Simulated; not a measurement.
Seebeck coefficient (μV/K, mean over directions) of n-type SnF3 (Fm-3m) against carrier density, the program with PBEsol, rigid bands. Computed gap 2.72 eV; densities at which minority carriers matter at this gap, or further valleys turn the trend, are left out. Conductivity mass 0.49 mₑ (harmonic mean over directions), N_c = 3.8e19 cm⁻³ at 300 K.

| electron density | 300 K | 500 K |
|---|---|---|
| 1e16 cm⁻³ | (withheld) | (withheld) |
| 1e17 cm⁻³ | -722 | -789 |
| 1e18 cm⁻³ | -524 | -591 |
| 3e18 cm⁻³ | -430 | -497 |
| 1e19 cm⁻³ | -328 | (withheld) |
| 3e19 cm⁻³ | -237 | -301 |
| 1e20 cm⁻³ | -147 | -204 |
| 3e20 cm⁻³ | -83 | -127 |
| 1e21 cm⁻³ | -39 | -65 |

Q: Complete the blanks.

A: 
- 1e16 cm⁻³, 300 K: -921
- 1e16 cm⁻³, 500 K: -988
- 1e19 cm⁻³, 500 K: -394

Rigid bands with a gap fixed in temperature, one relaxation time for all states, no polarons or phonon drag, and whether or not such doping can be reached. Spin-orbit coupling is left out.

Computed structure with no diffraction record at hand here (it may be known, metastable or hypothetical): SnF3 (Fm-3m).
